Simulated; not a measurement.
CsPbBr3 under load (space group P4/mmm, a five-atom perovskite cell without the octahedral tilts of the room-temperature phase), PBEsol with spin-orbit coupling, rigid bands run with an electronic-structure code. Condition of this run: uniaxial stress zz = -2 GPa (compression positive) (the target of the relaxation). Band gap 0.34 eV, N_c = 7.46e17 cm⁻³ and N_v = 7.67e17 cm⁻³ at 300 K, conductivity masses along z (a = (5.84, 0.00, 0.00) Å; b = (0.00, 5.84, 0.00) Å; c = (0.00, 0.00, 6.19) Å) of 0.117 mₑ (electrons) and 0.157 mₑ (holes). Take k_BT = 0.02585 eV.

Q: What thermal injection velocity √(2k_BT/πm) limits a ballistic channel along the direction named?

A: 1.57e7 cm/s for electrons and 1.36e7 cm/s for holes, a ratio of √(m_h/m_e) = 1.16, for dilute carriers.

Q: A film of it is 8 nm thick, with its normal along the direction named. Estimate the confinement energies in an infinite well.

A: ħ²π²/(2m t²) = 0.376 eV·nm²/(m/mₑ × t²) gives 50.2 meV for electrons and 37.4 meV for holes, so the gap would widen to about 0.43 eV. Finite barriers and nonparabolic bands lower this, and with several valleys or bands the heaviest mass along the normal sets the lowest level, not this average.

Q: Find the intrinsic carrier density and the intrinsic Fermi level.

A: n_i = √(N_c N_v) exp(−E_g/2k_BT) = 7.56e17 × exp(−6.58) = 1.1e15 cm⁻³. The level lies (k_BT/2) ln(N_v/N_c) = 0 meV from mid-gap (positive towards the conduction band). Each 0.1 eV added to the gap lowers n_i by a factor of 6.9.

Rigid bands with the computed gap, which PBEsol with spin-orbit coupling puts far too low in lead halide perovskites, so the real intrinsic density is lower by many orders of magnitude; masses take one relaxation time for all states.
